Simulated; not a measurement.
## Response to strain in AlN

Consider AlN in the wurtzite structure (space group P6_3mc, No. 186).

```yaml
crystal:
  lattice:
    - [3.12980, 0.00000, 0.00000]
    - [-1.56490, 2.71049, 0.00000]
    - [0.00000, 0.00000, 5.01733]
  atoms:
    - { symbol: Al, position: [0.66667, 0.33333, 0.00337] }
    - { symbol: Al, position: [0.33333, 0.66667, 0.50337] }
    - { symbol: N, position: [0.66667, 0.33333, 0.62183] }
    - { symbol: N, position: [0.33333, 0.66667, 0.12183] }
```

Cartesian axes are those of the cell as printed.

Strains are applied to the cell and any free atomic positions relax; under biaxial strain the out-of-plane vector relaxes too; under stress the whole cell relaxes.

Computed with PBE, spin-orbit coupling left out, earlier PAW set.

Notes on the quantities. pressure: mean of the normal stresses, compression positive.

```csv
case,shortest interatomic distance,band gap,pressure,width of the top valence band,electron mass
base,190.2 pm,4.04 eV,0.00 GPa,2.34 eV,–
"biaxial strain −2.97 %, plane normal [001], relaxed out of plane",186.8 pm,4.41 eV,9.95 GPa,2.37 eV,"0.27 mₑ out of plane, 0.33 mₑ in plane (at Γ)"
"biaxial strain −0.22 %, plane normal [001], relaxed out of plane",190.0 pm,4.08 eV,0.66 GPa,2.33 eV,"0.28 mₑ out of plane, 0.30 mₑ in plane (at Γ)"
"biaxial strain +0.66 %, plane normal [001], relaxed out of plane",191.0 pm,3.91 eV,-1.92 GPa,2.38 eV,0.29 mₑ (at Γ)
isotropic strain −3.19 %,184.1 pm,4.90 eV,22.77 GPa,2.50 eV,–
isotropic strain +1.17 %,192.5 pm,3.74 eV,-6.31 GPa,2.28 eV,"0.27 mₑ along c, 0.28 mₑ across (at Γ)"
uniaxial strain ε_yy = +2.37 %,191.7 pm,3.78 eV,-4.48 GPa,–,"0.29 mₑ along x, 0.28 mₑ along y, 0.28 mₑ along z (at Γ)"
uniaxial strain ε_zz = +1.81 %,191.1 pm,3.96 eV,-3.18 GPa,2.22 eV,"0.27 mₑ along z, 0.29 mₑ across (at Γ)"
"uniaxial stress, 1 GPa tension along z",190.3 pm,4.04 eV,–,2.32 eV,"0.28 mₑ along z, 0.30 mₑ across (at Γ)"
"uniaxial stress, 5 GPa tension along z",190.5 pm,4.04 eV,–,2.23 eV,"0.27 mₑ along z, 0.30 mₑ across (at Γ)"
```

Effective masses come from finite differences of ±0.01 Å⁻¹. Stability under load was not tested beyond the relaxation.
